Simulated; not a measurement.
## A computed series for ZnSe: response to strain

The parent structure is ZnSe in the zinc blende structure (space group F-43m, No. 216).

```
CELL_PARAMETERS angstrom
      0.00000     2.86650     2.86650
      2.86650     0.00000     2.86650
      2.86650     2.86650     0.00000
ATOMIC_POSITIONS crystal
  Se 0.75000 0.75000 0.75000
  Zn 0.00000 0.00000 0.00000
```

Cartesian axes are those of the cell as printed.

Strains are applied to the cell and any free atomic positions relax; under biaxial strain the out-of-plane vector relaxes too.

Calculations: PBE/PAW, spin-orbit coupling left out.

Candidates:
(a) biaxial strain −1.58 %, plane normal [001], relaxed out of plane
(b) uniaxial strain ε_zz = −4.05 %
(c) biaxial strain −4.63 %, plane normal [001], relaxed out of plane
(d) tensor shear ε_yz = +2.84 %

Notes on the quantities. energy relative to the base: free energy F.

### Question
Order them by energy relative to the base, lowest first.

### Answer
(a) biaxial strain −1.58 %, plane normal [001], relaxed out of plane (+2.8 meV/atom), (d) tensor shear ε_yz = +2.84 % (+8.8 meV/atom), (b) uniaxial strain ε_zz = −4.05 % (+9.9 meV/atom), (c) biaxial strain −4.63 %, plane normal [001], relaxed out of plane (+26 meV/atom)

Whether these cells are dynamically stable was not tested.
